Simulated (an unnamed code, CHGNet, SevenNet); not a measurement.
**Ladder of methods for the elastic constant C12 of AlB2-type TiB2**

Reference value: 48 GPa (measured, temperature not stated, not corrected to a static lattice; as tabulated in Liu et al. (2023), arXiv:2002.00005).

| level (code) | value (GPa) | cell (Å³/atom) | difference (%) |
|---|---|---|---|
| CHGNet 0.3.0 (CHGNet) | 232 | 8.56 | +383 |
| SevenNet-0 (SevenNet) | 213 | 8.59 | +344 |
| SevenNet-l3i5 (SevenNet) | 155 | 8.58 | +223 |
| LDA (unnamed code) | 76.0 | 8.17 | +58 |
| PBE (unnamed code) | 67.9 | 8.56 | +41 |
| PBEsol (unnamed code) | 70.7 | 8.37 | +47 |
| r²SCAN (unnamed code) | 65.9 | 8.51 | +37 |

Of these levels r²SCAN (+37 %) comes nearest. Farthest off: CHGNet 0.3.0 (+383 %). All 7 levels lie above the reference. C12 is small in this crystal beside C11 (650 GPa in PBE), so a modest miss in GPa is a large one in per cent.

The measured value isn't corrected to a static lattice, so vibrations enter the comparison.  Each level is taken at its own relaxed cell. Cutoffs differ between the levels. The unnamed code's density-functional and Hartree–Fock values are scalar-relativistic unless marked +SOC, with PAW data made under PBE.

Machine-learned potentials (CHGNet 0.3.0, SevenNet-0, SevenNet-l3i5) are trained on DFT data, which may include these solids.

Differences are worked out from the printed values.

The unnamed code is an electronic-structure program.
